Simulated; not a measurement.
Input:

End structure of SiH3 on the 1x1 (111) surface of fcc Cu, one in a 2x2 cell, started at the site 'hollow Cu-Cu-Cu over Cu at depth 4.1 Å':

```xyz
20
Lattice="5.1336 0.0000 0.0000 -2.5668 4.4458 0.0000 0.0000 0.0000 25.5000" Properties=species:S:1:pos:R:3 pbc="T T T"
Cu     0.0000     1.4819     9.6433
Cu    -1.2834     3.7049     9.6433
Cu     2.5668     1.4819     9.6433
Cu     1.2834     3.7049     9.6433
Cu     1.2834     0.7410    11.7147
Cu     0.0000     2.9639    11.7147
Cu     3.8502     0.7410    11.7147
Cu     2.5668     2.9639    11.7147
Cu     0.0013     0.0008    13.7713
Cu    -1.2834     2.2229    13.8517
Cu     2.5654     0.0007    13.7713
Cu     1.2834     2.2213    13.7713
Cu     0.0147     1.4728    15.8955
Cu    -1.2829     3.7222    15.8955
Cu     2.5515     1.4737    15.8955
Cu     1.2834     3.7049    15.8035
Si     1.2834     0.7410    17.9308
H      2.4824     1.4394    18.5151
H      0.0791     1.4302    18.5151
H      1.2887    -0.6466    18.5151
```

Slab: 20 atoms, 6.2 Å thick at the start under the adsorbate (thin: gaps and levels are the slab's own); k 6x6x1, smearing 0.1 eV, dipole-corrected; 8 atoms held, the rest relaxed; symmetry of the start imposed; spin-polarised, no spin-orbit, no U, no dispersion correction. The starting moment vanished. At the end it is bonded to 3 Cu. In PBE it is, or lies within 0.03 eV of, the lowest of the starts that converged.

A negative adsorption energy means that the adsorbate is more stable on the surface than in its reference.

Q: Estimate the change of the step from the bottom to the top vacuum level, against the clean slab that PBE returns for this input.

A: About zero: its size is below 0.01 eV, too small for so thin a slab to resolve, sign included.

Q: What adsorption energy against SiH4(g) − ½ H2(g) does PBE give?

A: -0.31 eV

Q: Predict the work function of the top face from PBE.

A: 4.77 eV
